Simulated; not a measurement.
```xyz
2
Lattice="0.0455 2.7633 2.6792 2.7633 0.0455 2.6792 2.8088 2.8088 0.0000" Properties=species:S:1:pos:R:3 pbc="T T T"
Ga     0.0000     0.0000     0.0122
P      1.4044     1.4044     1.3274
```

These are r2SCAN with spin-orbit coupling, rigid bands (plane waves, PAW) values and carry that method's errors. Condition of this run: uniaxial stress along [110] of -4.2 GPa (compression positive) (the target of the relaxation). How the cell was made: cell and atoms relaxed with PBEsol, then loaded as said.

**Question.** Predict the hole conductivity mass (n e² τ/σ) at 300 K, by direction if it differs.

**Answer.** 0.45 (x), 0.45 (y), 0.39 (z) mₑ.

**Question.** Predict the electron conductivity mass (n e² τ/σ) at 300 K, by direction if it differs.

**Answer.** 0.25 (x), 0.25 (y), 2.8 (z) mₑ.

**Question.** And the band gap?

**Answer.** 1.45 eV at this level; semilocal functionals usually fall short of the measured gap.

The masses use the diagonal elements of σ along the Cartesian axes. Equal x and y values don't mean isotropy in the plane: σ also has an xy element, and its principal axes there are [110] and [1-10]. Electrons are lighter along [110] than along [1-10], holes heavier.

Rigid bands, one relaxation time for all states, no polarons. Geometry: cell and atoms relaxed with PBEsol.
